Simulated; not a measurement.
The parent structure is MgSe in the rock salt structure (space group Fm-3m, No. 225).

```
MgSe
1.0
    0.00000     2.72489     2.72489
    2.72489     0.00000     2.72489
    2.72489     2.72489     0.00000
Se Mg
1 1
Direct
  0.00000   0.00000   0.00000
  0.50000   0.50000   0.50000
```

The other end (x = 1) is MgMo in the rock salt structure (space group Fm-3m, No. 225; a hypothetical phase, not in the database extracts checked): 17.95 Å³/atom, gap zero; this end may not be an ambient phase.

All numbers come from PBEsol (PAW, no spin-orbit coupling).

For the base:

```
Quantity                         Result
-------------------  ------------------
Largest site moment             0.00 μB
Magnetic state       not spin-polarised
```

The change: Mo replaces 75.0 % of the Se, ordered in a cell of 8 atoms (starting symmetry I4/mmm) and fully relaxed.

Tabulated Pauling electronegativity and covalent radius: Se 2.55, 1.20 Å; Mo 2.16, 1.54 Å.

Starting cell:

```
Mg4Mo3Se
1.0
    0.00000    -5.29189     0.00000
    0.00000     0.00000    -5.29189
    5.29189     2.64594     2.64594
Se Mo Mg
1 3 4
Direct
  0.00000   0.00000   0.00000
  0.50000   0.50000   0.00000
  0.75000   0.25000   0.50000
  0.25000   0.75000   0.50000
  0.75000   0.75000   0.50000
  0.25000   0.25000   0.50000
  0.50000   0.00000   0.00000
  0.00000   0.50000   0.00000
```

Question: Estimate the effect on the largest site moment, mixing energy and magnetic state.

Answer: The largest site moment goes from zero to 1.91 μB; the mixing energy amounts to +0.48 eV/atom (to 0.01 eV only: unlike meshes or grids) (against an end that may be hypothetical); the magnetic state goes from not spin-polarised to ferrimagnetic.

Other magnetic orders, which the real material may have, were not ruled out. These are small ordered cells, not random alloys; other orderings at the same x differ. Whether these cells are dynamically stable was not tested. Another magnetic solution may exist for x(Mo) = 0.75. Spin-polarised in the final run: Mg4Mo3Se; the other runs are not. MgMo has a high density of states at the Fermi level and may be magnetic at this level; a lower magnetic state of this end would raise the mixing energy.
